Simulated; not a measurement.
N on the 1x1 (100) surface of rock-salt TiN (cut with top plane N + Ti), one in a 2x2 cell, energies for each (36.1 Å²). Energies are against ½ N2(g), without zero-point or thermal terms; each row is named by its start.

Calculation: PBE (plane waves to 420 eV, PAW).

Set-up: 33 atoms, 6.5 Å thick at the start under the adsorbate (thin: gaps and levels are the slab's own); mesh 5x5x1; 0.1 eV smearing; dipole correction on; 16 atoms held, the rest relaxed; each run with such symmetry as its start has; spin where the adsorbate may keep a moment, no spin-orbit, no U, no dispersion correction.

A negative adsorption energy means that the adsorbate is more stable on the surface than in its reference. Heights count from the host atoms within 0.3 Å of the top one.

```csv
starting site,E_ads (eV),height (Å),nearest host atom (Å),bonded to,Δ work function (eV),lateral drift (Å),moment (μB)
top N (the adsorbate paired with a surface N atom),1.45,1.14,N 1.34,N + 4 Ti,1.07,0.0,0.0
top Ti,2.33,1.67,Ti 1.67,Ti,3.40,0.0,0.3
hollow N-N-Ti-Ti,1.66,1.40,Ti 1.87,2 Ti,1.91,0.0,–
bridge N-Ti (span 2.1 Å) (the adsorbate paired with a surface N atom),1.37,1.17,N 1.37,N + 3 Ti,1.13,0.7,–
```
